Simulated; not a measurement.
## Response to strain in InAgTe2

Base system: InAgTe₂ in the chalcopyrite structure (space group I-42d, No. 122; a = 6.3535 Å, c = 12.6374 Å). Axes: x, y, z lie along a, b, c of the conventional cell.

Strains are applied to the cell and any free atomic positions relax; under biaxial strain the out-of-plane vector relaxes too.

All numbers come from DFT with LDA, PAW potentials and a 420 eV plane-wave cutoff, spin-orbit coupling left out.

Candidates:
(a) biaxial strain −2.25 %, plane normal [001], relaxed out of plane
(b) biaxial strain −1.50 %, plane normal [001], relaxed out of plane
(c) biaxial strain −3.00 %, plane normal [001], relaxed out of plane

Notes on the quantities. energy relative to the base: free energy F.

### Question
Order them by energy relative to the base, lowest first.

### Answer
(b) biaxial strain −1.50 %, plane normal [001], relaxed out of plane (+2.1 meV/atom), (a) biaxial strain −2.25 %, plane normal [001], relaxed out of plane (+4.7 meV/atom), (c) biaxial strain −3.00 %, plane normal [001], relaxed out of plane (+8.5 meV/atom)

InAgTe₂ is a semiconductor whose gap LDA nearly closes (0.035 eV in the base), and the 7 × 7 × 7 k-mesh is coarse for so small a gap. Whether these cells are dynamically stable was not tested. The final runs are not spin-polarised.
